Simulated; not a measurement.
A structure of Ge 7H (hccchhh) (a stacking that need not occur in nature) off equilibrium:

```
CELL_PARAMETERS angstrom
      4.07294     0.00000     0.00000
     -2.03647     3.52727     0.00000
      0.00000     0.00000    23.27876
ATOMIC_POSITIONS crystal
  Ge 0.00000 0.00000 0.00000
  Ge 0.00000 0.00000 0.10714
  Ge 0.66667 0.33333 0.14286
  Ge 0.66667 0.33333 0.25000
  Ge 0.33333 0.66667 0.28571
  Ge 0.33333 0.66667 0.39286
  Ge 0.00000 0.00000 0.42857
  Ge 0.00000 0.00000 0.53571
  Ge 0.66667 0.33333 0.57143
  Ge 0.66667 0.33333 0.67857
  Ge 0.00000 0.00000 0.71429
  Ge 0.00000 0.00000 0.82143
  Ge 0.66667 0.33333 0.85714
  Ge 0.66667 0.33333 0.96429
```

Level of theory: PBE (plane waves to 420 eV, PAW). Spin–orbit coupling is left out. Its k-point mesh 12×12×2, Fermi–Dirac width 0.01 eV.

### Question
What forces act on the atoms (eV/Å, in the order given), and what is the pressure?

### Answer
```csv
atom,Fx,Fy,Fz
Ge1,0.000,0.000,-0.063
Ge2,0.000,0.000,0.090
Ge3,0.000,0.000,0.044
Ge4,0.000,0.000,-0.014
Ge5,0.000,0.000,0.000
Ge6,0.000,0.000,0.000
Ge7,0.000,0.000,0.014
Ge8,0.000,0.000,-0.044
Ge9,0.000,0.000,-0.090
Ge10,0.000,0.000,0.063
Ge11,0.000,0.000,-0.038
Ge12,0.000,0.000,0.041
Ge13,0.000,0.000,-0.041
Ge14,0.000,0.000,0.038
```

Pressure: -0.03 GPa.
